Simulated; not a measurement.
Start of a relaxation of ZnO-ML on ZnO-ML (facing O atop Zn and Zn atop O, held by symmetry; ZnO-ML a predicted or substrate-bound sheet, here free):

```xyz
4
Lattice="3.2711 0.0000 0.0000 -1.6356 2.8329 0.0000 0.0000 0.0000 21.3500" Properties=species:S:1:pos:R:3 pbc="T T T"
Zn     0.0000     1.8886     9.0000
O      1.6356     0.9443     9.0000
Zn     1.6356     0.9443    12.3500
O      0.0000     1.8886    12.3500
```

Level of theory: PBE+D3(BJ) (plane waves to 420 eV, PAW). No spin–orbit coupling. Its k-point mesh 12×12×1, Fermi–Dirac width 0.01 eV. A dipole correction is on.

Held fixed: the whole cell; free forces relaxed under 0.012 eV/Å.

### Question
What does it relax into, and how much energy is released?

### Answer
The energy falls by 0.231 eV, and the end has space group P-3m1, which the start had and the run cannot lower; the largest move of an atom within the cell is 0.490 Å (Zn3).

```xyz
4
Lattice="3.2711 0.0000 0.0000 -1.6356 2.8329 0.0000 0.0000 0.0000 21.3500" Properties=species:S:1:pos:R:3 pbc="T T T"
Zn     0.0000     1.8886     9.4901
O      1.6356     0.9443     9.4205
Zn     1.6356     0.9443    11.8599
O      0.0000     1.8886    11.9295
```
